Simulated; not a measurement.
The parent structure is InAs in the zinc blende structure (space group F-43m, No. 216; a = 6.087 Å). Axes: x, y, z lie along the cube axes.

All numbers come from an electronic-structure code, PBEsol, PAW, cutoff 420 eV, without spin-orbit coupling.

Before the change:

| Item | Value |
|---|---|
| Pressure | 0.0 GPa |
| Volume per atom | 28.20 Å³ |

Modification: biaxial strain +0.42 %, plane normal [111], relaxed out of plane (Cartesian); in-plane vectors clamped, the third vector and the atoms free.

Task: How does this affect the valley order, pressure, energy relative to the base and volume per atom?

Result: The valley order (the lowest conduction-band minima on the path, energy above the VBM, named in the base's zone) amounts to Γ 0.02 eV; L along [111] 0.76 eV; L along [1-1-1] 0.83 eV; X along [001] 1.48 eV; the pressure (mean of the normal stresses, compression positive) goes from zero to -0.3 GPa; the energy increases by 0.4 meV/atom; the volume per atom rises by 0.16 Å³ to 28.36 Å³.

PBEsol wrongly closes the gap of InAs and inverts its bands at Γ, before and after the change: the s-like level, which is the conduction-band minimum in real InAs, lies below the p-like valence top (by 0.43 eV in the strained cell). The Γ entry above is therefore a p-like level split off by the strain, not the usual s-like valley.

No phonon test of stability was made. All final runs are without spin polarisation. Gaps under 0.05 eV, about the width of the smearing, are given as zero.
